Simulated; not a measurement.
The reference is SiC in the zinc blende structure (space group F-43m, No. 216; a = 4.380 Å). Axes: x, y, z lie along the cube axes.

The values are results of plane-wave PAW DFT at the PBE level (unnamed code 420 eV), no spin-orbit coupling, not measurements.

Perturbation: the cell is stretched by 0.50 % along z with no lateral relaxation, atoms relaxed at fixed cell.

### Question
Predict the stress tensor and what it implies for the stiffness.

### Answer
Stress of the strained cell less that of the base (GPa, compression positive):
```
  -0.62    0.00    0.00
   0.00   -0.62    0.00
   0.00    0.00   -1.91
```

Then −Δσ_ii/ε with ε = 0.0050 gives relaxed-ion elastic constants: C33 ≈ 382 GPa, C13 ≈ 124 GPa and C23 ≈ 124 GPa.

Stability against distortions was not tested.
